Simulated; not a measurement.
By PBEsol, the system below comes out a metal.

A figure of merit of an interconnect metal is its ballistic conductance per area.

Consider the following.

```
AlNi3
1.0
    3.52305     0.00000     0.00000
    0.00000     4.98235     0.00000
    0.00000     2.49117     2.49117
Al Ni
1 3
Direct
  0.00000   0.00000   0.00000
  0.50000   0.00000   0.50000
  0.50000   0.50000   0.50000
  0.00000   0.50000   0.00000
```

The cell is taken as given; by PBEsol it stands under a pressure of -0.9 GPa.

The current flows along the normal of the first two printed cell vectors, the (110) plane of the conventional cell. The run is non-magnetic (no spin polarisation), though AlNi3 is a weak ferromagnet at low temperature. No spin-orbit coupling; the value is a mean over 0.1 eV about the Fermi level.

Give the ballistic conductance per area that PBEsol yields.

0.92 × 10¹⁵ S/m² for both spins.
